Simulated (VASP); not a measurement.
KCl: energy against strain

KCl (rock salt, Fm-3m, 30.535 Å³/atom and stress up to 0.03 GPa in the relaxed cell, cube axes along x, y and z) under a strain ε along a cube axis (axis z), the other axes held. PBEsol in VASP (plane waves, PAW), 480 eV, 8×8×8 Γ-centred mesh, Gaussian smearing 0.05 eV; ions are relaxed, or left where forces stay under 0.02 eV/Å, within the symmetry of each cell.

Here s stands for strain and y for E less E0.

| strain (%) | E less E0 (meV/atom) |
|---|---|
| -1.50 | 1.07 |
| -1.00 | 0.49 |
| -0.50 | 0.14 |
| 0.00 | 0.00 |
| 0.50 | 0.08 |
| 1.00 | 0.35 |
| 1.50 | 0.80 |
| 3.00 | ? |

Taking a parabola for y over the 7 complete rows: Least squares gives y = 0.005 - 0.0821·s + 0.4138·s². Residuals (row less fit): 0.011, -0.011, -0.010, -0.005, 0.013, 0.013, -0.013; standard error 0.015 (degrees of freedom: 4). Twice the quadratic coefficient over the volume, 2 × 0.4138 meV × 10⁴ × 0.1602 / 30.535 Å³, is the elastic constant C11 = 43.4 ± 0.7 GPa (± standard error of the fit, which holds the terms cut off).

### Question
Predict the withheld y at s = 3.00 from the fit, and compare with the calculation.

### Answer
y = 0.005 - 0.0821 × 3.0 + 0.4138 × 3.0² = 3.483 meV/atom. The calculation gives 3.09 meV/atom, 0.393 meV/atom below the prediction (12.7 % of the range of y in the table). The row lies outside the fitted rows, so this is an extrapolation. From the scatter of the fitted rows alone, a prediction at this place has a standard error of 0.056 meV/atom, so the miss is 7.0 times that.

A polynomial of degree 3 through the 12 other runs of the series gives 3.07 there, so most of the miss is curvature that the fit leaves out. Rows are the converged runs of the series near zero and its far end, less any whose ions stayed unrelaxed beside relaxed ones; series whose fitted rows scatter by over a few per cent of the range, as at a crossing or softening among them, aren't shown in this form. Most that stay on the fit to the last digits aren't either.
